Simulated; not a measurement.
## TiSi2, response to strain

Take TiSi₂ (space group Cmcm, No. 63) as the base.

```yaml
crystal:
  lattice:
    - [1.77307, -6.78170, 0.00000]
    - [1.77307, 6.78170, 0.00000]
    - [0.00000, 0.00000, 3.57984]
  atoms:
    - { symbol: Si, position: [0.94083, 0.05917, 0.75000] }
    - { symbol: Si, position: [0.05917, 0.94083, 0.25000] }
    - { symbol: Si, position: [0.25028, 0.74972, 0.75000] }
    - { symbol: Si, position: [0.74972, 0.25028, 0.25000] }
    - { symbol: Ti, position: [0.60319, 0.39681, 0.75000] }
    - { symbol: Ti, position: [0.39681, 0.60319, 0.25000] }
```

Cartesian axes are those of the cell as printed.

Strains are applied to the cell and any free atomic positions relax; under stress the whole cell relaxes.

Levels (PAW): PBE (420 eV, no spin-orbit coupling); PBEsol (420 eV, no spin-orbit coupling).

The base cell above is that of PBE; each level relaxes its own structures.

Notes on the quantities. energy relative to the base: free energy F.

| case | energy relative to the base, PBE | energy relative to the base, PBEsol |
|---|---|---|
| uniaxial strain ε_yy = −0.35 % | +0.1 meV/atom | +0.1 meV/atom |
| tensor shear ε_xy = +2.90 % | +17 meV/atom | ___ |
| strain tensor (xx, yy, zz, yz, xz, xy) = (−3.84, +1.95, +0.70, +0.65, −1.06, −0.62) % | +21 meV/atom | +22 meV/atom |
| tensor shear ε_yz = +0.55 % | +0.7 meV/atom | +0.7 meV/atom |
| uniaxial stress, 5 GPa compression along z | +4.2 meV/atom | ___ |
| uniaxial stress, 3 GPa tension along x | +1.9 meV/atom | ___ |

Some entries are withheld; estimate them.


- tensor shear ε_xy = +2.90 %, energy relative to the base, PBEsol: +18 meV/atom
- uniaxial stress, 5 GPa compression along z, energy relative to the base, PBEsol: +3.9 meV/atom
- uniaxial stress, 3 GPa tension along x, energy relative to the base, PBEsol: +1.7 meV/atom

The two levels differ by at most about 1.1 meV/atom. They put the cases in the same order.

Without a gap, meshes like the base's 14×14×13 leave anisotropic stresses uncertain by several tenths of a GPa, and small strain energies with them. Beyond what the load breaks, stability against distortions was not tested. The final runs are not spin-polarised.
